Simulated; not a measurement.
A relaxation of cell and atoms of ScIr₂ (P1, 6 atoms in the cell) with the program.

Computed with LDA (PW92), PAW files made with PBE (plane waves).

```xyz
6
Lattice="0.0000 3.6867 3.6867 3.6867 0.0000 3.6867 3.6867 3.6867 0.0000" Properties=species:S:1:pos:R:3 pbc="T T T"
Sc     5.5205     5.5467     5.5223
Sc     3.7009     3.7127     3.7005
Ir     2.7470     0.9103     2.7723
Ir     0.9442     0.8725     0.9125
Ir     0.9190     2.7608     2.7735
Ir     2.7586     2.7873     0.9091
```

Reference input (self-consistent single point, DFT, LDA (PW92), plane waves, PAW files made with PBE): basis.ecutwfc = 30.9 Ry; kpoints.mp_grid.grid = 4 4 4; hamiltonian.xc = lda; hamiltonian.pseudopotentials = {kind: paw} (the program's default PAW files); scf.occupations.method = fermi_dirac; scf.occupations.width = 0.0073 Ry. This run's input differs from it in these lines:

```diff
@@ -27,2 +27,4 @@
     width: 0.0073 Ry
+relax:
+  cell: {}
 output:
```

The program printed (abridged):

```
   [... SCF lines of the steps left out ...]
relax step   1: F+E_penalty+E_count = -50840.59083000 eV  Δ(F+E_penalty+E_count) = +0.000e0 eV  max|allowed force component| = 4.650e-1 eV/Å  Δτ_max = 0.0000 Å  P = -8.866 GPa  Ω = 100.221 Å³  (9 SCF iters, dr2 threshold 1.00e-7 eV, accepted)
relax step   2: F+E_penalty+E_count = -50840.32152021 eV  Δ(F+E_penalty+E_count) = +2.693e-1 eV  max|allowed force component| = 5.951e-1 eV/Å  Δτ_max = 0.0520 Å  P = +20.595 GPa  Ω = 89.886 Å³  energy of the carried Pulay correction = +2.498e-3 eV  [...]
   [... lines left out ...]
relax step   6: F+E_penalty+E_count = -50840.76948734 eV  Δ(F+E_penalty+E_count) = -4.989e-4 eV  max|allowed force component| = 3.288e-3 eV/Å  Δτ_max = 0.0153 Å  P = +0.002 GPa  Ω = 95.884 Å³  energy of the carried Pulay correction = +1.016e-3 eV  [...]
relax step   7: F+E_penalty+E_count = -50840.76846488 eV  Δ(F+E_penalty+E_count) = +1.022e-3 eV  max|allowed force component| = 3.320e-3 eV/Å  Δτ_max = 0.0000 Å  P = +0.005 GPa  Ω = 95.884 Å³  stress off target by 3.35e-2 GPa  SCF on the basis [...]
basis re-selected at this cell: Δ(F+E_penalty+E_count) = +1.022e-3 eV, ΔP = +0.004 GPa vs the last step
Stability not checked: this state was not tested for a lower state beside it, because too few of the mixer's solves of this state at the end of the SCF gave a …
Free energy (F): -50840.768465 eV
Internal energy: -50840.647320 eV  (E = F + TS)
E sigma→0 (E₀):  -50840.707892 eV
Entropy (-TS):   -0.121145 eV (-20.191 meV/atom)
Fermi energy:    19.599211 eV
--- Forces (eV/Å), atoms counted from 1 ---
  atom   1  Sc    -0.00080663     0.00030366     0.00062946
   [... lines left out ...]
  cell:  # Å, volume = 95.8840 Å³
   [... lines left out ...]
    - { symbol: Ir, position: [0.12510713136865675, 0.6249657713946588, 0.15493516565721666] }
    - { symbol: Ir, position: [0.0948153868931227, 0.1552029083893434, 0.12496539087135242] }
    - { symbol: Ir, position: [0.6250163812929184, 0.12487300484452246, 0.09508049527233792] }
    - { symbol: Ir, position: [0.15503951541789407, 0.094927152321578, 0.6250012214564822] }
```

The run converged.  The full log also holds: “iter 5 did not close the SCF: its close was put off for the readings that it lacked (scf_convergence_deferred on its scf_iter line)”. The full log also holds: “iter 6 did not close the SCF: its close was put off for the readings that it lacked (scf_convergence_deferred on its scf_iter line)”.

Summary of the result:
| Quantity | Value |
|---|---|
| Free energy E − TS (on the zero of these files) | -50840.7685 eV |
| Fermi level (on the code's own zero) | 19.60 eV |
| Pressure | 0.01 GPa |
| Largest force (vector length) | 0.005 eV/Å |
| Final cell | a = 5.1398 Å, b = 5.1400 Å, c = 5.1316 Å, α = 60.06°, β = 60.06°, γ = 59.91° |
| Final volume per atom | 15.98 Å³ |
| Relaxation steps | 7 |

The starting cell comes from a database of computed structures (which also holds hypothetical and non-ambient phases and stackings), without a prior relaxation at this level. Its atoms were displaced at random from the sites of space group no. 227 (the cubic Laves phase). The relaxation doesn't lead back to that phase: the Ir atoms end off their ideal sites, with fractional coordinates near 0.155 and 0.095 in place of 0.125, so the final cell and energy are those of a distorted structure. Whether this distortion survives a denser k-mesh than 4 × 4 × 4 or spin–orbit coupling wasn't tested. Spin polarisation is off. The program's pressure includes its estimate of the finite-basis (Pulay) stress.

Cost on one core of a shared machine: roughly 2 min.

Keys are those of the program.
